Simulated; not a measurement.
**LiH: response to strain**

The parent structure is LiH in the rock salt structure (space group Fm-3m, No. 225).

```yaml
crystal:
  lattice:
    - [0.00000, 2.00356, 2.00356]
    - [2.00356, 0.00000, 2.00356]
    - [2.00356, 2.00356, 0.00000]
  atoms:
    - { symbol: H, position: [0.00000, 0.00000, 0.00000] }
    - { symbol: Li, position: [0.50000, 0.50000, 0.50000] }
```

Cartesian axes are those of the cell as printed.

Strains are applied to the cell and any free atomic positions relax; under biaxial strain the out-of-plane vector relaxes too; under stress the whole cell relaxes.

All numbers come from plane-wave PAW DFT at the PBE level (unnamed code 420 eV), spin-orbit coupling left out.

Q: Only one of these has a direct gap. Which?
A) biaxial strain +1.90 %, plane normal [001], relaxed out of plane
B) strain tensor (xx, yy, zz, yz, xz, xy) = (+0.40, +0.56, −0.01, +0.59, +0.70, +1.82) %
C) uniaxial strain ε_yy = −0.84 %
D) isotropic strain +3.85 %
E) uniaxial stress, 5 GPa compression along x

A: D, isotropic strain +3.85 %. Computed: strain tensor (xx, yy, zz, yz, xz, xy) = (+0.40, +0.56, −0.01, +0.59, +0.70, +1.82) %: indirect, V → U; uniaxial stress, 5 GPa compression along x: indirect, M → X; biaxial strain +1.90 %, plane normal [001], relaxed out of plane: indirect, M → X; isotropic strain +3.85 %: direct at X; uniaxial strain ε_yy = −0.84 %: indirect, M → X

Stability under load was not tested beyond the relaxation. Labels are those of the standard path for the cell's own space group.
